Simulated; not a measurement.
Levels about the gap of amorphous La₁₂Al₁₂O₃₆ (60 atoms in a cell of 840 Å³, 5.08 g/cm³; zone centre alone, so wide bands show as single levels with stretches between that a denser mesh fills), at the geometry that PBE relaxed, where it gives 0.0 GPa on a denser mesh. The participation number counts the atoms over which a state spreads; weights are charges in smoothed Voronoi cells. The levels come from a single point, so bond lengths are those of that geometry. Method of the levels: PBE, scalar-relativistic without spin-orbit coupling. Sampling: the zone centre alone; Fermi-Dirac width 0.02 eV; no spin polarisation. At PBE the levels at the filled edge of the gap are localised (band-tail or defect states).

It comes from a melt-quench run on a machine-learned potential (CHGNet), relaxed afterwards by DFT. O atoms were pushed apart under 1.9 Å during the dynamics, to hinder bonds among them. The hot cell started wider than the set density and was brought back towards it in steps. It is the lowest in DFT energy of 2 quenches. It is a model cell: composition and starting density were chosen by hand, and all elements were melted together. No dispersion term was used. A short ab initio anneal came between quench and relaxation. Its density started from a set value of 5.46 and ended at 5.08 g/cm³. Cooling (nominally 410 K/ps over its main leg) ran many orders faster than in experiment, which tends to leave more defects and strain. Values belong to this one cell and scatter from quench to quench. The volume was free in the relaxation, at fixed shape. Stress components on the final sampling reach 1.7 GPa.

```tsv
E - E(highest filled), eV	filling	participation number	largest on	weight O	weight La	weight Al
-0.41	filled	17.1	O, 4 neighbours	0.90	0.08	0.02
-0.34	filled	10.8	O, 3 neighbours	0.92	0.06	0.02
-0.31	filled	8.0	O, 3 neighbours	0.93	0.05	0.02
-0.28	filled	5.8	O, 5 neighbours	0.92	0.06	0.02
-0.24	filled	16.7	O, 4 neighbours	0.91	0.08	0.02
-0.13	filled	8.4	O, 5 neighbours	0.91	0.07	0.02
0.00	filled	5.5	O, 5 neighbours	0.92	0.06	0.02
3.75	empty	17.6	La, 10 neighbours	0.41	0.52	0.08
3.99	empty	6.7	La, 8 neighbours	0.21	0.77	0.02
4.12	empty	3.7	La, 10 neighbours	0.16	0.82	0.02
4.13	empty	6.8	La, 9 neighbours	0.19	0.79	0.02
4.18	empty	5.6	La, 8 neighbours	0.19	0.80	0.01
4.21	empty	3.9	La, 8 neighbours	0.11	0.88	0.01
4.23	empty	6.5	La, 10 neighbours	0.15	0.83	0.02
```

Most localised among these is the empty level at +4.12 eV, on a La atom, which has 10 neighbours (O 2.32 Å, O 2.37 Å, O 2.47 Å, O 2.64 Å, O 2.71 Å, O 3.02 Å, O 3.08 Å, O 3.12 Å, O 3.13 Å, O 3.20 Å).
